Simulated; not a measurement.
Unnamed-code run on a sheet of TiS₂ (9 atoms in the cell): self-consistent single point.

Level of theory: PBE (plane waves, PAW; the unnamed code).

The change in words: 3 x 1 x 1 supercell, mesh divided and rounded up; kpoints.mp_grid.grid: 11 11 1 → 4 11 1. Reference geometry:
```yaml
crystal:
  lattice:
    - [3.42375, 0.00000, 0.00000]
    - [-1.71187, 2.96505, 0.00000]
    - [0.00000, 0.00000, 16.78371]
  atoms:
    - { symbol: Ti, position: [0.01259, 0.99556, 0.49333] }
    - { symbol: S, position: [0.33485, 0.66477, 0.58329] }
    - { symbol: S, position: [0.65257, 0.33967, 0.42339] }
```

Reference input (self-consistent single point, DFT, PBE, plane waves, default PAW files): basis.ecutwfc = 30.9 Ry; kpoints.mp_grid.grid = 11 11 1; hamiltonian.xc = pbe; hamiltonian.pseudopotentials = {kind: paw} (the program's default PAW files); scf.occupations.method = fermi_dirac; scf.occupations.width = 0.0037 Ry. This run's input differs from it in these lines:

Unnamed-code input:
```diff
@@ -2,3 +2,3 @@
   lattice:
-    - [3.423749, 0.000000, 0.000000]
+    - [10.271247, 0.000000, 0.000000]
     - [-1.711874, 2.965053, 0.000000]
@@ -6,5 +6,11 @@
   atoms:
-    - { symbol: Ti, position: [0.012588, -0.004437, 0.493326] }
-    - { symbol: S, position: [0.334846, 0.664771, 0.583287] }
-    - { symbol: S, position: [0.652566, 0.339666, 0.423388] }
+    - { symbol: Ti, position: [0.004196, -0.004437, 0.493326] }
+    - { symbol: Ti, position: [0.337529, -0.004437, 0.493326] }
+    - { symbol: Ti, position: [0.670863, -0.004437, 0.493326] }
+    - { symbol: S, position: [0.111615, 0.664771, 0.583287] }
+    - { symbol: S, position: [0.444949, 0.664771, 0.583287] }
+    - { symbol: S, position: [0.778282, 0.664771, 0.583287] }
+    - { symbol: S, position: [0.217522, 0.339666, 0.423388] }
+    - { symbol: S, position: [0.550855, 0.339666, 0.423388] }
+    - { symbol: S, position: [0.884189, 0.339666, 0.423388] }
 basis:
@@ -12,3 +18,3 @@
 kpoints:
-  mp_grid: { grid: [11, 11, 1] }
+  mp_grid: { grid: [4, 11, 1] }
 hamiltonian:
```

Log, with long lists cut:

```
SCF iter   1: F=—  HF=-12922.162990 eV  |F-HF|=—  |Δ(HF+E_count)|=         —  Δρ=2.25e-3  dr2=1.20e-1  ethr=1.77e-3  ⟨swp⟩=7.7  Hψ=4683  notcnv=0
all-band conjugate gradients solve this SCF's bands
preconditioner: auto → Resta (q_TF=auto, 1.968 Å⁻¹)
SCF iter   2: F=—  HF=-12922.157528 eV  |F-HF|=—  |Δ(HF+E_count)|=   5.46e-3  Δρ=2.84e-3  dr2=9.25e-2  ethr=1.67e-4  ⟨swp⟩=2.6  Hψ=1639  notcnv=0  defer=1
   [... lines left out ...]
SCF iter   5: F=—  HF=-12922.149225 eV  |F-HF|=—  |Δ(HF+E_count)|=   6.65e-4  Δρ=7.32e-5  dr2=2.56e-5  ethr=7.72e-7  ⟨swp⟩=2.0  Hψ=1553  notcnv=0  defer=1
SCF iter   6: F=—  HF=-12922.149400 eV  |F-HF|=—  |Δ(HF+E_count)|=   1.74e-4  Δρ=2.06e-5  dr2=3.25e-6  ethr=3.56e-8  ⟨swp⟩=2.5  Hψ=1771  notcnv=0  defer=1
SCF iter   7: F=—  HF=-12922.149400 eV  |F-HF|=—  |Δ(HF+E_count)|=   1.81e-7  Δρ=5.06e-6  dr2=2.05e-7  ethr=4.51e-9  ⟨swp⟩=2.0  Hψ=1459  notcnv=0  defer=1
SCF iter   8: F=-12922.149400 eV  HF=-12922.149400 eV  |F-HF|=1.25e-8  |Δ(HF+E_count)|=   1.62e-7  Δρ=1.32e-6  dr2=1.60e-8  ethr=1.39e-10  ⟨swp⟩=6.9  Hψ=4358  notcnv=0
SCF 1 converged in 8 iterations: F = -12922.149400 eV  dr2 = 1.60e-8
Free energy (F): -12922.149400 eV
Internal energy: -12922.146978 eV  (E = F + TS)
E sigma→0 (E₀):  -12922.148189 eV
Entropy (-TS):   -0.002422 eV (-0.269 meV/atom)
Fermi energy:    -1.074563 eV
--- Forces (eV/Å), atoms counted from 1 ---
  atom   1  Ti    -0.55058789     0.06724509     2.59107105
  atom   2  Ti    -0.55058789     0.06724509     2.59107105
  atom   3  Ti    -0.55058789     0.06724509     2.59107105
  atom   4  S     -0.21317030     0.07218702    -0.26474554
  atom   5  S     -0.21317030     0.07218702    -0.26474554
  atom   6  S     -0.21317030     0.07218702    -0.26474554
  atom   7  S      0.76376045    -0.13943268    -2.32633386
  atom   8  S      0.76376045    -0.13943268    -2.32633386
  atom   9  S      0.76376045    -0.13943268    -2.32633386
--- Stress (GPa, compression-positive) ---
        1.726048       0.759814      -1.145697
        0.759814       2.141691       0.256397
       -1.145697       0.256397       2.189534
  P = ⅓ Tr σ = 2.0191 GPa (20.191 kbar)
  The stress holds the Pulay correction. Without it, at fixed plane waves, as pw.x and ABINIT print it: P = 2.0159 GPa
```

The run converged in 8 iterations. Against the reference run the free energy is nearly the same (within 1 meV/atom), the largest force hardly changes (2.649 to 2.650 eV/Å) and the gap on the mesh goes from 0.286 to 0.275 eV. The supercell repeats the same crystal, so this shift in the gap comes from the different k-points sampled (the rounded-up mesh isn't equivalent to the reference's), not from a change in the material.

The starting cell was generated: these elements placed on a structure prototype, without a prior relaxation; it need not be a known phase or ordering of this composition. Its atoms were displaced at random. Spin polarisation is off, so a magnetic state, if there is one, cannot be reached. Forces in this geometry exceed 1 eV/Å.

Cost on one core of a shared machine: roughly 30 s.
